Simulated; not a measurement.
For ZnS (R3m, No. 160, 36 atoms in the primitive rhombohedral cell, a and c given for the hexagonal cell, which is three times as large; start mp-1200568; a measured phase of this formula has another space group), LDA (plane waves, PAW) gives:

- equilibrium lattice constant a = 3.743 Å
- lattice parameter c = 165.356 Å
- cohesive energy = 3.72 eV/atom
- band gap = 2.15 eV

Problem. What does PBEsol (PAW) give for the same quantities?

Solution. 
- lattice constant a: 3.786 Å (goes up by 1.1 %)
- lattice parameter c: 167.197 Å (goes up by 1.1 %)
- cohesive energy: 3.30 eV/atom (falls by 0.42 eV/atom)
- band gap: 2.11 eV (drops by 0.04 eV)

Changes are worked out from the printed values.

Unless a cell is named, each level is at its own relaxed cell.

Density-functional gaps are differences of (generalised) Kohn–Sham levels.

Caveats: the relaxation could not lower the start's symmetry, so the cell can be a saddle point above a distorted one (LDA, PBEsol). The program's density-functional and Hartree–Fock values are scalar-relativistic unless marked +SOC, with PAW data made under PBE.

A start named mp-… is a Materials Project structure, which need not be a measured phase.
